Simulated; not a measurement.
# Several settings converged on LaSi2Ag2 (I4mm, 5 atoms in the cell)

```
CELL_PARAMETERS angstrom
     -2.16323     2.16323     5.35603
      2.16323    -2.16323     5.35603
      2.16323     2.16323    -5.35603
ATOMIC_POSITIONS crystal
  La 0.00467 0.00467 0.00000
  Si 0.60961 0.60961 0.00000
  Si 0.39039 0.39039 0.00000
  Ag 0.25000 0.75000 0.50000
  Ag 0.75000 0.25000 0.50000
```

Base method: LDA (PW92), default PAW files made with PBE (plane waves).

Base settings: basis.ecutwfc = 420 eV; kpoints.mp_grid.grid = 9 9 9; hamiltonian.xc = lda; hamiltonian.pseudopotentials = {kind: paw} (the program's default PAW files); scf.occupations.method = fermi_dirac; scf.occupations.width = 0.1 eV.

The count of work is k-points × plane waves × bands × iterations; it is no time. Core times come from one kind of shared machine, to one figure; runs under 30 s give none.

**Shifted k-point meshes**

In this ladder: kpoints.mp_grid.shift = 0.5 0.5 0.5.

Only quantities that move along the ladder and can be compared are tabulated.

```csv
kpoints.mp_grid.grid,free energy less the last step's (meV/atom),pressure (GPa),largest difference of a force vector from the last step's (eV/Å),count of work / last
2 2 2,-29.06,-8.01,0.497,0.0055
4 4 4,-11.43,-7.24,0.016,0.020
6 6 6,1.69,-7.04,0.045,0.051
8 8 8,0.69,-7.08,0.020,0.10
10 10 10,-0.32,-7.07,0.004,0.18
19 19 19,0.00,-7.07,0.000,1.0
```

Coarsest kpoints.mp_grid.grid that holds the free energy within 2 meV/atom of the last step, with all finer ones: 6 6 6, at 0.051 of the last step's count of work; the step before is off by 11 meV/atom.

Coarsest kpoints.mp_grid.grid that holds the forces within 0.01 eV/Å of the last step, with all finer ones: 10 10 10, at 0.18 of the last step's count of work; the step before is off by 0.020 eV/Å.

Coarsest kpoints.mp_grid.grid that holds the pressure within 0.1 GPa of the last step, with all finer ones: 6 6 6, at 0.051 of the last step's count of work; the step before is off by 0.17 GPa.

**The k-point mesh at a smearing width of 0.05 eV**

In this ladder: scf.occupations.width = 0.05 eV.

The second cell is the first with its lattice scaled by 0.98.

Only quantities that move along the ladder and can be compared are tabulated.

```tsv
kpoints.mp_grid.grid	free energy less the last step's (meV/atom)	energy of the compressed cell less the first (meV/atom)	pressure (GPa)	largest difference of a force vector from the last step's (eV/Å)	count of work / last	core time / last (rough)
4 4 4	-1.33	-35.15	-7.30	0.078	0.018	–
6 6 6	1.31	-33.12	-7.12	0.063	0.041	–
8 8 8	0.57	-33.23	-7.11	0.020	0.081	–
12 12 12	-0.07	-33.02	-7.09	0.014	0.22	0.3
14 14 14	0.12	-32.98	-7.09	0.002	0.34	0.4
21 21 21	0.00	-33.00	-7.09	0.000	1.0	1
```

Coarsest kpoints.mp_grid.grid that holds the pressure within 0.2 GPa of the last step, with all finer ones: 6 6 6, at 0.041 of the last step's count of work; the step before is off by 0.21 GPa.

Coarsest kpoints.mp_grid.grid that holds the energy of the compressed cell less the first within 1 meV/atom of the last step, with all finer ones: 6 6 6, at 0.041 of the last step's count of work; the step before is off by 2.1 meV/atom.

Coarsest kpoints.mp_grid.grid that holds the free energy within 1 meV/atom of the last step, with all finer ones: 8 8 8, at 0.081 of the last step's count of work; the step before is off by 1.3 meV/atom.

The energy difference between the two cells stays within 1 meV/atom of the last step's from 6 6 6 on, the total only from 8 8 8 on: at 6 6 6 most of the error is common to both cells and cancels. At 4 4 4 it does not: the difference is off by 2.1 meV/atom, more than the total's 1.3 meV/atom.

**The mesh under tetrahedron occupations**

In this ladder: scf.occupations.method = tetrahedron; scf.occupations.width = default.

Only quantities that move along the ladder and can be compared are tabulated.

```tsv
kpoints.mp_grid.grid	free energy less the last step's (meV/atom)	largest difference of a force vector from the last step's (eV/Å)	count of work / last	core time / last (rough)
5 5 5	-0.84	0.028	0.029	–
6 6 6	1.07	0.020	0.047	–
7 7 7	0.05	0.003	0.062	–
11 11 11	-0.11	0.001	0.20	0.3
16 16 16	-0.05	0.001	0.54	1
20 20 20	0.00	0.000	1.0	1
```

Coarsest kpoints.mp_grid.grid that holds the forces within 0.01 eV/Å of the last step, with all finer ones: 7 7 7, at 0.062 of the last step's count of work; the step before is off by 0.020 eV/Å.

Coarsest kpoints.mp_grid.grid that holds the free energy within 0.5 meV/atom of the last step, with all finer ones: 7 7 7, at 0.062 of the last step's count of work; the step before is off by 1.1 meV/atom.

On the base run: the starting cell comes from a database of computed structures (which also holds hypothetical and non-ambient phases and stackings), without a prior relaxation at this level. Its lattice was rescaled by up to half a per cent. The La atom was moved a little off its site on purpose, which lowers the symmetry from I4/mmm to I4mm. In the base run, with a pressure of about -7 GPa the cell is away from its equilibrium volume at this level. The program's pressure includes its estimate of the finite-basis (Pulay) stress.

Keys are those of the program.
